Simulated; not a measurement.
By PBEsol, the system below comes out a metal.

Crystal: TiN (Fm-3m, rock salt, 2 atoms a cell, 9.5 Å³ an atom, -8 GPa at this level); planes in its conventional cell.

Level of theory: PBEsol (plane waves, PAW).

Ballistic conductance counts the channels of both spins, as a mean over 0.1 eV about the Fermi level; spin-orbit coupling is left out.

```json
[
 {"plane": "(110)", "area (Å²)": "12.7", "G/A (10¹⁵ S/m²)": "1.3"},
 {"plane": "(111)", "area (Å²)": "7.8", "G/A (10¹⁵ S/m²)": "1.3"},
 {"plane": "(001)", "area (Å²)": "9.0", "G/A (10¹⁵ S/m²)": "___"}
]
```

Question: Some entries are withheld; supply them.

Answer: 
- (001), G/A (10¹⁵ S/m²): 1.1
